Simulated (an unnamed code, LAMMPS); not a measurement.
**Ge well of 9 atomic layers along [001] in random Si0.3Ge0.7, interfaces graded over 8 layers**

Cell 17.02 × 17.02 × 51.43 Å, Si142Ge506, 648 atoms. Prepared with Tersoff's 1989 multicomponent potential (SiCGe.tersoff) in LAMMPS: minimisation of the atoms in this fixed cell, which the potential holds under about 3.2 GPa of tension. 

The atoms were then relaxed on in the same cell with the unnamed code with PBE, support functions at accuracy medium on the grid of 370 eV. Basis: localised support functions (accuracy medium) on a full density matrix. k-points: zone centre alone; occupations: Fermi-Dirac, 0.010 eV; spin polarisation not allowed. Scalar-relativistic, no spin-orbit coupling.

### Question
What does DFT change in the classical structure?

### Answer
The energy falls by 0.5 meV an atom over 3 steps; atoms move by 0.023 Å root mean square, 0.06 Å at most.
```json
[
 {"quantity": "4-fold atoms (%)", "classical minimum": "100.0", "after DFT steps": "100.0"},
 {"quantity": "spread of bond angles (°)", "classical minimum": "0.8", "after DFT steps": "1.1"}
]
```
